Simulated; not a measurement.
System: CsCl-type CoGa. Method: LDA (plane waves, PAW).

Settings: plane-wave cutoff 520 eV, 22×22×22 k mesh, Fermi–Dirac smearing of width 0.039 eV, no spin polarisation, scalar-relativistic PAW data made under PBE.

Computed at the level's own relaxed cell.

Hill averages of the elastic tensor: K = 218.5 GPa, G = 76.5 GPa. Volume 11.089 Å³/atom, mean atomic mass 64.328 u.

**Question.** Work out the density, the sound velocities of a polycrystal and the elastic Debye temperature, and Pugh's ratio at this level.

**Answer.** ρ = 1.66054 × 64.328/11.089 = 9.633 g/cm³. v_l = √[(K + 4G/3)/ρ] = 5.768 km/s and v_t = √(G/ρ) = 2.818 km/s. The mean follows from 3/v_m³ = 1/v_l³ + 2/v_t³: v_m = 3.165 km/s. Θ_D = (ħ/k_B) v_m (6π²/V)^(1/3) = 76.38 K Å s/km × 3.165 × 1.7479 Å⁻¹ = 423 K, counting all atoms of the cell. K/G = 2.86, to be set beside Pugh's rough bound of 1.75 between brittle and ductile metals.
